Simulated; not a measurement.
CaF2: response to strain

Base system: CaF$_{2}$ in the fluorite structure (space group Fm-3m, No. 225; a = 5.511 Å). Axes: x, y, z lie along the cube axes.

Strains are applied to the cell and any free atomic positions relax; under biaxial strain the out-of-plane vector relaxes too.

The values are results of PBE (plane waves to 420 eV, PAW, scalar-relativistic without spin-orbit coupling), not measurements.

Notes on the quantities. pressure: mean of the normal stresses, compression positive.

```tsv
change	gap character	electron mass	band gap	pressure
base	indirect, X → Γ	0.55 mₑ (at Γ)	7.14 eV	0.00 GPa
biaxial strain −4.89 %, plane normal [001], relaxed out of plane	indirect, X → Γ	0.58 mₑ (at Γ)	7.23 eV	6.57 GPa
biaxial strain −0.29 %, plane normal [001], relaxed out of plane	indirect, X → Γ	0.55 mₑ (at Γ)	7.16 eV	0.34 GPa
biaxial strain +4.95 %, plane normal [001], relaxed out of plane	indirect, M → Γ	0.55 mₑ (at Γ)	6.38 eV	-4.89 GPa
biaxial strain +1.17 %, plane normal [110], relaxed out of plane	indirect, T → Γ	0.55 mₑ (at Γ)	7.04 eV	-0.99 GPa
biaxial strain +1.74 %, plane normal [111], relaxed out of plane	indirect, F → Γ	0.55 mₑ (at Γ)	7.04 eV	?
biaxial strain +4.53 %, plane normal [111], relaxed out of plane	indirect, F → Γ	0.57 mₑ out of plane, 0.54 mₑ in plane (at Γ)	6.87 eV	-2.98 GPa
isotropic strain −5.95 %	indirect, X → Γ	0.56 mₑ (at Γ)	8.30 eV	21.54 GPa
isotropic strain −2.10 %	indirect, X → Γ	0.55 mₑ (at Γ)	7.52 eV	?
uniaxial strain ε_xx = −4.70 %	indirect, M → Γ	0.56 mₑ (at Γ)	7.18 eV	4.16 GPa
```

Task: Some entries are withheld; estimate them.

Result: 
- biaxial strain +1.74 %, plane normal [111], relaxed out of plane, pressure: -1.26 GPa
- isotropic strain −2.10 %, pressure: 5.69 GPa

A biaxial case was relaxed in a doubled cell and then solved in the primitive one. Masses are band curvatures over ±0.01 Å⁻¹ around the edge. Whether these cells are dynamically stable was not tested. Labels are those of the standard path for the cell's own space group.

The program is a quantum-chemistry and plane-wave code.
